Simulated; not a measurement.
Consider a periodic stack without vacuum, tetragonal WSi2 (1 0 0) on hexagonal La2O3 (1 0 0) (film strained to the substrate, started from cuts of the bulks and a machine-learned relaxation; slabs O20La12 and W12Si24, which can lie off the formulas): substrate slab O20La12, film W12Si24, surface cells [[0, -1], [2, 0]] and [[2, 0], [0, 1]], film strained by -4.2 and +0.2 %, outermost planes O/O and SiW/SiW as cut, which need not be the usual terminations and can put a slab off its formula. Its start:

```xyz
68
Lattice="6.1824 0.0013 -0.2692 0.0000 7.8813 0.0592 -3.5585 1.8123 22.2695" Properties=species:S:1:pos:R:3 pbc="T T T"
O     -0.3127     1.5951     1.1321
O     -0.3130     4.8643     0.9498
La     4.4290     3.2507     2.0862
La     4.4437     7.1811     1.8845
La     1.4648     1.1894     3.0938
La     1.4500     5.2222     3.0895
O     -0.0635     7.1537     4.3509
O     -0.2808     3.2097     4.4134
O      2.1544     3.2115     2.2704
O      2.1195     7.1448     2.0316
O      3.9197     1.1501     3.0461
O      3.9374     5.2931     3.0673
La     4.6119     1.2329     5.3027
La     4.6206     5.1598     5.3508
La     1.5157     7.1236     6.5317
La     1.5153     3.1962     6.5278
O     -0.0039     5.1475     7.7656
O      0.2234     1.2113     7.7040
O      2.1631     1.2374     5.3435
O      2.1490     5.1570     5.3609
O      3.9768     7.1373     6.5002
O      3.9593     3.1773     6.5116
La     4.6809     7.0540     8.7551
La     4.6936     3.2054     8.7537
La     1.7260     5.1499    10.0386
La     1.7116     1.2108     9.7332
O      0.2789     2.8237    11.1724
O      0.3116     7.4113    11.0178
O      2.2191     7.0015     8.8047
O      2.1906     3.2854     8.8034
O      4.0396     5.1110     9.8568
O      3.9847     1.1789     9.5515
W      2.0327     3.6506    14.6183
W     -1.0674     3.6320    14.6885
Si     3.4802     5.0630    12.9391
Si     0.4193     4.9650    13.0807
Si     1.9824     6.2773    14.5831
Si    -1.0462     6.2594    14.7137
W      3.4957     7.5966    13.1073
W      0.3579     7.4946    12.8587
Si     1.9191     8.9148    14.4962
Si    -1.0986     8.8765    14.7575
Si     3.4421     2.2702    12.8930
Si     0.0808     2.3057    12.7245
W      2.1544     3.6243    17.8407
W     -0.9416     3.6206    17.9470
Si    -2.5622     4.9501    16.4078
Si     0.5315     4.9534    16.3070
Si     2.1534     6.2411    17.8982
Si    -0.9367     6.2380    18.0144
W     -2.5540     7.5722    16.4878
W      0.5357     7.5753    16.3287
Si     2.1587     8.8813    17.8815
Si    -0.9306     8.8777    18.0477
Si    -2.5565     2.3082    16.4053
Si     0.5411     2.3151    16.2470
W      2.3085     3.4968    21.2938
W     -0.8061     3.5916    21.0536
Si    -2.4028     4.9042    19.7215
Si     0.7527     4.9309    19.6741
Si     2.4267     6.2305    21.3451
Si    -0.7705     6.1472    21.2532
W     -2.4214     7.5371    19.7497
W      0.6715     7.5474    19.5540
Si     2.2784     8.8617    21.1158
Si    -0.7933     8.9358    21.2474
Si    -2.4455     2.2818    19.7018
Si     0.7054     2.2963    19.5583
```

The start was prepared with a machine-learned potential and then seven earlier steps of this PBE relaxation, so it already lies partway to the minimum. The result is one local minimum, with the in-plane cell held and forces under 0.04 eV/Å; the film can end far from its bulk form.

All values below come from PBE (plane waves to 420 eV, PAW). No spin–orbit coupling; the runs are not spin-polarised. Its k-point mesh 4×4×1, Fermi–Dirac width 0.05 eV.

Q: Predict the relaxed interface.

A: 
* **period**: 22.12 Å
* **heights between the nearest atoms of the two slabs at the two interfaces**: 1.60 and 1.60 Å
* **La–W contacts across the interfaces within 1.22 times the sum of covalent radii**: 10, mean 4.04 Å
* **La–Si contacts across the interfaces within 1.22 times the sum of covalent radii**: 8, mean 3.49 Å
* **O–W contacts across the interfaces within 1.22 times the sum of covalent radii**: 2, mean 1.83 Å
* **O–Si contacts across the interfaces within 1.22 times the sum of covalent radii**: 2, mean 1.65 Å
